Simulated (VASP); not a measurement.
# BAs: energy against strain

BAs (zinc blende, F-43m, 13.631 Å³/atom and stress up to 0.01 GPa in the relaxed cell, cube axes along x, y and z) under an equal strain ε along x and y, with z held. PBEsol in VASP (plane waves, PAW), 600 eV, 12×12×12 Γ-centred mesh, Gaussian smearing 0.05 eV; ions are relaxed, or left where forces stay under 0.02 eV/Å, within the symmetry of each cell.

Here s stands for strain and y for E less E0.

| strain (%) | E less E0 (meV/atom) |
|---|---|
| -3.00 | ? |
| -1.50 | 7.00 |
| -1.00 | 3.10 |
| -0.50 | 0.78 |
| 0.00 | 0.00 |
| 0.50 | 0.71 |
| 1.00 | 2.85 |
| 1.50 | 6.39 |

Taking a parabola for y over the 7 complete rows: Least squares gives y = 0.000 - 0.1714·s + 2.9752·s². Residuals (row less fit): 0.049, -0.047, -0.049, 0.000, 0.052, 0.046, -0.047; standard error 0.059 (degrees of freedom: 4). Twice the quadratic coefficient over the volume, 2 × 2.9752 meV × 10⁴ × 0.1602 / 13.631 Å³, is the elastic constants 2(C11 + C12) = 699 ± 6 GPa (± standard error of the fit, which holds the terms cut off).

Problem. What does the fit predict for y at s = -3.00, and how far is the calculated value from it?

Solution. y = 0.000 - 0.1714 × (-3.0) + 2.9752 × (-3.0)² = 27.291 meV/atom. The calculation gives 28.83 meV/atom, 1.539 meV/atom above the prediction (5.3 % of the range of y in the table). The row lies outside the fitted rows, so this is an extrapolation. From the scatter of the fitted rows alone, a prediction at this place has a standard error of 0.227 meV/atom, so the miss is 6.8 times that.

A polynomial of degree 3 through the 12 other runs of the series gives 28.80 there, so most of the miss is curvature that the fit leaves out. Rows are the converged runs of the series near zero and its far end; series whose fitted rows scatter by over a few per cent of the range, as at a crossing or softening among them, aren't shown in this form, nor equations of state whose B0' disagrees with the runs' pressures. Most that stay on the fit to the last digits aren't either.
